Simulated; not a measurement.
A periodic model of liquid or glassy (it is in mid-quench) tantalum oxide (Ta16O39): The frame is taken from the quench, at a set temperature of 1170 K (mean kinetic temperature of the ramp that ends there 1479 K), run with the CHGNet potential and a short-range wall. O atoms were pushed apart under 1.9 Å during the dynamics, to hinder bonds among them. The volume is set by the preparation, not predicted. It is a model cell: composition and starting density were chosen by hand, and all elements were melted together. Formal charges leave 2 electrons over. Levels lie close to the Fermi energy in this frame, and no moments were tried. The stretch lasted under a few ps.

```
CELL_PARAMETERS angstrom
      9.28766     0.00000     0.00000
      0.00000     9.28766     0.00000
      0.00000     0.00000     9.28766
ATOMIC_POSITIONS crystal
  Ta 0.03462 0.88122 0.52110
  Ta 0.39308 0.66991 0.43646
  Ta 0.45383 0.83574 0.07504
  Ta 0.86055 0.61107 0.92486
  Ta 0.74144 0.76904 0.28515
  Ta 0.07709 0.94667 0.97908
  Ta 0.25491 0.56932 0.02460
  Ta 0.37006 0.07086 0.42109
  Ta 0.39034 0.41881 0.68393
  Ta 0.73501 0.11322 0.47078
  Ta 0.87292 0.51112 0.54819
  Ta 0.12939 0.14472 0.71817
  Ta 0.60379 0.85685 0.70988
  Ta 0.19496 0.40506 0.29732
  Ta 0.87428 0.24806 0.10457
  Ta 0.77275 0.28544 0.80575
  O  0.99353 0.28408 0.77825
  O  0.81440 0.66170 0.12946
  O  0.21350 0.76627 0.48582
  O  0.53898 0.16727 0.50835
  O  0.79488 0.30725 0.56044
  O  0.29568 0.38027 0.08815
  O  0.82453 0.13186 0.94795
  O  0.24526 0.48533 0.79546
  O  0.93366 0.05260 0.56423
  O  0.11765 0.94158 0.75685
  O  0.05214 0.57889 0.94016
  O  0.79929 0.40579 0.98281
  O  0.75973 0.59638 0.38869
  O  0.05271 0.48020 0.47668
  O  0.76481 0.20172 0.27259
  O  0.45394 0.63052 0.99038
  O  0.19141 0.03323 0.52394
  O  0.27595 0.60100 0.24498
  O  0.21035 0.80095 0.07908
  O  0.92789 0.70597 0.61228
  O  0.18019 0.13804 0.92494
  O  0.71115 0.75149 0.81559
  O  0.82140 0.48705 0.74226
  O  0.54615 0.72156 0.30342
  O  0.30445 0.20459 0.29936
  O  0.49221 0.89958 0.88416
  O  0.02447 0.37543 0.16104
  O  0.40094 0.94274 0.26206
  O  0.91814 0.87904 0.34833
  O  0.70257 0.10680 0.69765
  O  0.31054 0.24062 0.67861
  O  0.56556 0.34856 0.79173
  O  0.94138 0.80964 0.92021
  O  0.64726 0.88243 0.11959
  O  0.98433 0.07231 0.12263
  O  0.43768 0.83263 0.58164
  O  0.52164 0.58950 0.56829
  O  0.70691 0.90783 0.49472
  O  0.32351 0.46296 0.47533
```

All values below come from PBE, scalar-relativistic without spin-orbit coupling (plane waves to 420 eV, PAW). Sampling: the zone centre alone; Fermi-Dirac width 0.1 eV; no spin polarisation. One k-point is coarse where levels lie close to the Fermi energy, as here: forces can move by some tenths of an eV/Å on a denser mesh.

Task: What static pressure (without the ions' kinetic part) does the frame have on this sampling and cutoff?

Result: -2.12 GPa

Task: Give the DFT forces beside those of the CHGNet potential, and the mean absolute difference of the components.

Result: 
```json
[
 {"atom": "Ta1", "Fx": "-0.65", "Fy": "-4.26", "Fz": "0.26", "Fx CHGNet": "-0.98", "Fy CHGNet": "-4.09", "Fz CHGNet": "0.16"},
 {"atom": "Ta2", "Fx": "-0.84", "Fy": "1.01", "Fz": "0.85", "Fx CHGNet": "-0.35", "Fy CHGNet": "0.62", "Fz CHGNet": "1.32"},
 {"atom": "Ta3", "Fx": "1.47", "Fy": "-0.55", "Fz": "-0.28", "Fx CHGNet": "2.11", "Fy CHGNet": "-0.44", "Fz CHGNet": "0.10"},
 {"atom": "Ta4", "Fx": "0.04", "Fy": "2.37", "Fz": "0.93", "Fx CHGNet": "-0.53", "Fy CHGNet": "2.17", "Fz CHGNet": "0.79"},
 {"atom": "Ta5", "Fx": "2.11", "Fy": "0.95", "Fz": "-1.24", "Fx CHGNet": "2.42", "Fy CHGNet": "0.82", "Fz CHGNet": "-0.64"},
 {"atom": "Ta6", "Fx": "0.63", "Fy": "-0.17", "Fz": "0.96", "Fx CHGNet": "0.30", "Fy CHGNet": "0.55", "Fz CHGNet": "1.12"},
 {"atom": "Ta7", "Fx": "0.31", "Fy": "-1.97", "Fz": "-0.89", "Fx CHGNet": "0.40", "Fy CHGNet": "-1.61", "Fz CHGNet": "-1.37"},
 {"atom": "Ta8", "Fx": "1.14", "Fy": "-2.08", "Fz": "-0.40", "Fx CHGNet": "1.04", "Fy CHGNet": "-1.91", "Fz CHGNet": "0.07"},
 {"atom": "Ta9", "Fx": "3.45", "Fy": "1.99", "Fz": "0.13", "Fx CHGNet": "3.46", "Fy CHGNet": "2.06", "Fz CHGNet": "0.23"},
 {"atom": "Ta10", "Fx": "1.21", "Fy": "1.15", "Fz": "2.08", "Fx CHGNet": "1.47", "Fy CHGNet": "1.09", "Fz CHGNet": "2.16"},
 {"atom": "Ta11", "Fx": "-0.34", "Fy": "1.73", "Fz": "-3.72", "Fx CHGNet": "-0.44", "Fy CHGNet": "1.35", "Fz CHGNet": "-3.20"},
 {"atom": "Ta12", "Fx": "-0.21", "Fy": "0.96", "Fz": "2.25", "Fx CHGNet": "-0.50", "Fy CHGNet": "1.10", "Fz CHGNet": "2.15"},
 {"atom": "Ta13", "Fx": "-2.53", "Fy": "5.49", "Fz": "-2.82", "Fx CHGNet": "-2.78", "Fy CHGNet": "5.57", "Fz CHGNet": "-3.44"},
 {"atom": "Ta14", "Fx": "0.46", "Fy": "0.44", "Fz": "-1.87", "Fx CHGNet": "0.39", "Fy CHGNet": "-0.46", "Fz CHGNet": "-0.69"},
 {"atom": "Ta15", "Fx": "0.91", "Fy": "-1.26", "Fz": "4.02", "Fx CHGNet": "0.30", "Fy CHGNet": "-1.50", "Fz CHGNet": "3.53"},
 {"atom": "Ta16", "Fx": "-2.14", "Fy": "-2.74", "Fz": "-4.21", "Fx CHGNet": "-2.16", "Fy CHGNet": "-2.77", "Fz CHGNet": "-4.05"},
 {"atom": "O17", "Fx": "-0.25", "Fy": "-0.92", "Fz": "-1.19", "Fx CHGNet": "-0.30", "Fy CHGNet": "-0.88", "Fz CHGNet": "-1.01"},
 {"atom": "O18", "Fx": "0.30", "Fy": "-0.69", "Fz": "-1.77", "Fx CHGNet": "0.32", "Fy CHGNet": "-0.71", "Fz CHGNet": "-1.86"},
 {"atom": "O19", "Fx": "-1.72", "Fy": "-0.19", "Fz": "-0.84", "Fx CHGNet": "-1.44", "Fy CHGNet": "-0.20", "Fz CHGNet": "-0.89"},
 {"atom": "O20", "Fx": "-1.74", "Fy": "-0.80", "Fz": "-2.13", "Fx CHGNet": "-2.39", "Fy CHGNet": "-0.69", "Fz CHGNet": "-2.19"},
 {"atom": "O21", "Fx": "0.10", "Fy": "0.31", "Fz": "-0.41", "Fx CHGNet": "0.14", "Fy CHGNet": "0.43", "Fz CHGNet": "-0.52"},
 {"atom": "O22", "Fx": "-0.94", "Fy": "1.77", "Fz": "0.71", "Fx CHGNet": "-1.04", "Fy CHGNet": "2.43", "Fz CHGNet": "0.79"},
 {"atom": "O23", "Fx": "-1.93", "Fy": "0.99", "Fz": "-2.23", "Fx CHGNet": "-1.42", "Fy CHGNet": "0.85", "Fz CHGNet": "-1.94"},
 {"atom": "O24", "Fx": "1.82", "Fy": "1.20", "Fz": "0.83", "Fx CHGNet": "1.63", "Fy CHGNet": "1.10", "Fz CHGNet": "1.04"},
 {"atom": "O25", "Fx": "0.46", "Fy": "1.76", "Fz": "0.45", "Fx CHGNet": "0.39", "Fy CHGNet": "1.58", "Fz CHGNet": "0.50"},
 {"atom": "O26", "Fx": "-0.89", "Fy": "-0.78", "Fz": "0.42", "Fx CHGNet": "-0.73", "Fy CHGNet": "-0.73", "Fz CHGNet": "0.25"},
 {"atom": "O27", "Fx": "0.49", "Fy": "-0.77", "Fz": "0.77", "Fx CHGNet": "1.18", "Fy CHGNet": "-0.92", "Fz CHGNet": "1.02"},
 {"atom": "O28", "Fx": "-0.69", "Fy": "0.24", "Fz": "1.04", "Fx CHGNet": "-0.44", "Fy CHGNet": "0.57", "Fz CHGNet": "1.02"},
 {"atom": "O29", "Fx": "1.51", "Fy": "-1.59", "Fz": "2.18", "Fx CHGNet": "1.46", "Fy CHGNet": "-1.68", "Fz CHGNet": "2.05"},
 {"atom": "O30", "Fx": "0.64", "Fy": "-1.69", "Fz": "-1.92", "Fx CHGNet": "0.96", "Fy CHGNet": "-1.46", "Fz CHGNet": "-1.95"},
 {"atom": "O31", "Fx": "-0.28", "Fy": "-0.45", "Fz": "0.75", "Fx CHGNet": "-0.24", "Fy CHGNet": "-0.25", "Fz CHGNet": "0.77"},
 {"atom": "O32", "Fx": "-1.25", "Fy": "1.67", "Fz": "1.14", "Fx CHGNet": "-1.52", "Fy CHGNet": "1.67", "Fz CHGNet": "1.29"},
 {"atom": "O33", "Fx": "1.00", "Fy": "1.32", "Fz": "-0.72", "Fx CHGNet": "1.53", "Fy CHGNet": "1.32", "Fz CHGNet": "-0.88"},
 {"atom": "O34", "Fx": "-0.07", "Fy": "-0.91", "Fz": "1.09", "Fx CHGNet": "-0.66", "Fy CHGNet": "-1.27", "Fz CHGNet": "0.32"},
 {"atom": "O35", "Fx": "-0.14", "Fy": "1.45", "Fz": "-2.06", "Fx CHGNet": "0.28", "Fy CHGNet": "1.15", "Fz CHGNet": "-1.78"},
 {"atom": "O36", "Fx": "1.02", "Fy": "1.52", "Fz": "-0.78", "Fx CHGNet": "1.05", "Fy CHGNet": "1.74", "Fz CHGNet": "-0.70"},
 {"atom": "O37", "Fx": "-0.73", "Fy": "-1.75", "Fz": "-1.47", "Fx CHGNet": "-0.74", "Fy CHGNet": "-2.21", "Fz CHGNet": "-1.44"},
 {"atom": "O38", "Fx": "2.43", "Fy": "-3.97", "Fz": "1.77", "Fx CHGNet": "2.80", "Fy CHGNet": "-4.36", "Fz CHGNet": "1.79"},
 {"atom": "O39", "Fx": "-0.27", "Fy": "1.78", "Fz": "2.63", "Fx CHGNet": "-0.35", "Fy CHGNet": "1.84", "Fz CHGNet": "2.47"},
 {"atom": "O40", "Fx": "-3.21", "Fy": "-0.91", "Fz": "-0.11", "Fx CHGNet": "-3.35", "Fy CHGNet": "-0.45", "Fz CHGNet": "-0.39"},
 {"atom": "O41", "Fx": "-1.53", "Fy": "2.73", "Fz": "0.24", "Fx CHGNet": "-1.43", "Fy CHGNet": "2.47", "Fz CHGNet": "0.18"},
 {"atom": "O42", "Fx": "-0.89", "Fy": "0.73", "Fz": "-0.37", "Fx CHGNet": "-1.12", "Fy CHGNet": "0.90", "Fz CHGNet": "-0.44"},
 {"atom": "O43", "Fx": "0.95", "Fy": "-0.28", "Fz": "2.24", "Fx CHGNet": "1.50", "Fy CHGNet": "0.36", "Fz CHGNet": "1.89"},
 {"atom": "O44", "Fx": "-0.55", "Fy": "1.01", "Fz": "1.03", "Fx CHGNet": "-0.51", "Fy CHGNet": "0.73", "Fz CHGNet": "0.58"},
 {"atom": "O45", "Fx": "1.20", "Fy": "-0.89", "Fz": "-0.02", "Fx CHGNet": "1.24", "Fy CHGNet": "-0.82", "Fz CHGNet": "-0.07"},
 {"atom": "O46", "Fx": "-0.25", "Fy": "-1.95", "Fz": "0.82", "Fx CHGNet": "-0.25", "Fy CHGNet": "-2.17", "Fz CHGNet": "0.81"},
 {"atom": "O47", "Fx": "-1.13", "Fy": "-2.50", "Fz": "-1.10", "Fx CHGNet": "-0.90", "Fy CHGNet": "-2.69", "Fz CHGNet": "-1.17"},
 {"atom": "O48", "Fx": "-0.56", "Fy": "0.84", "Fz": "-0.68", "Fx CHGNet": "-0.61", "Fy CHGNet": "0.86", "Fz CHGNet": "-0.56"},
 {"atom": "O49", "Fx": "0.52", "Fy": "1.59", "Fz": "0.83", "Fx CHGNet": "0.28", "Fy CHGNet": "1.69", "Fz CHGNet": "0.84"},
 {"atom": "O50", "Fx": "-0.13", "Fy": "-0.04", "Fz": "0.66", "Fx CHGNet": "-1.03", "Fy CHGNet": "0.03", "Fz CHGNet": "0.11"},
 {"atom": "O51", "Fx": "2.10", "Fy": "-1.62", "Fz": "0.09", "Fx CHGNet": "2.23", "Fy CHGNet": "-1.87", "Fz CHGNet": "-0.15"},
 {"atom": "O52", "Fx": "1.08", "Fy": "1.09", "Fz": "-0.05", "Fx CHGNet": "1.09", "Fy CHGNet": "1.42", "Fz CHGNet": "0.18"},
 {"atom": "O53", "Fx": "0.32", "Fy": "-1.40", "Fz": "2.27", "Fx CHGNet": "0.15", "Fy CHGNet": "-1.20", "Fz CHGNet": "2.03"},
 {"atom": "O54", "Fx": "-1.52", "Fy": "-0.11", "Fz": "0.23", "Fx CHGNet": "-1.48", "Fy CHGNet": "-0.39", "Fz CHGNet": "0.49"},
 {"atom": "O55", "Fx": "-0.29", "Fy": "-0.83", "Fz": "-0.39", "Fx CHGNet": "-0.44", "Fy CHGNet": "-0.76", "Fz CHGNet": "-0.73"}
]
```
(forces in eV/Å)
Mean absolute difference 0.230 eV/Å against an r.m.s. DFT component of 1.53 eV/Å.
